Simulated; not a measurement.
Starting structure for the (0001) surface of rhombohedral Bi in its 1x1 cell, outermost plane spacing 2.24 Å in the ideal cut. The cut runs through the short bonds inside the bilayers, not between bilayers as on the natural surface.

```yaml
crystal:
  lattice:
    - [4.53281, 0.00000, 0.00000]
    - [-2.26641, 3.92553, 0.00000]
    - [0.00000, 0.00000, 26.50000]
  atoms:
    - { symbol: Bi, position: [0.00000, 0.00000, 0.31115] }
    - { symbol: Bi, position: [0.66667, 0.33333, 0.39570] }
    - { symbol: Bi, position: [0.33333, 0.66667, 0.45773] }
    - { symbol: Bi, position: [0.00000, 0.00000, 0.54227] }
    - { symbol: Bi, position: [0.66667, 0.33333, 0.60430] }
    - { symbol: Bi, position: [0.33333, 0.66667, 0.68885] }
```

Method: PBE with D3(BJ) dispersion (plane waves to 420 eV, PAW).

Slab: 6 atoms, 10.0 Å thick at the start (thin: gaps and levels are the slab's own); k 10x10x1, smearing 0.1 eV, dipole-corrected; all atoms relaxed; start symmetry kept, larger cells not searched; no spin, no spin-orbit, no U.

Question: Which atoms move most when this structure relaxes, how far, and what energy is gained?

Answer: the energy falls by 1.87 eV, as the planes pair up anew into three whole bilayers; this is far more than a relaxation of the natural, bilayer-terminated surface. Moves over a fifth of the largest (Å, atoms counted from 1):

```json
[
 {"atom": "Bi2", "Δx": "0.00", "Δy": "0.00", "Δz": "-0.40"},
 {"atom": "Bi5", "Δx": "0.00", "Δy": "0.00", "Δz": "0.40"},
 {"atom": "Bi3", "Δx": "0.00", "Δy": "0.00", "Δz": "0.31"},
 {"atom": "Bi4", "Δx": "0.00", "Δy": "0.00", "Δz": "-0.31"},
 {"atom": "Bi1", "Δx": "0.00", "Δy": "0.00", "Δz": "0.21"},
 {"atom": "Bi6", "Δx": "0.00", "Δy": "0.00", "Δz": "-0.21"}
]
```

Path of the relaxation:

```tsv
step	E − E_final (eV)	largest force component (eV/Å)
1	1.868	1.528
2	0.807	1.590
3	0.068	0.841
5	0.028	0.179
6	0.003	0.047
7	0.000	0.021
8	0.000	0.003
```
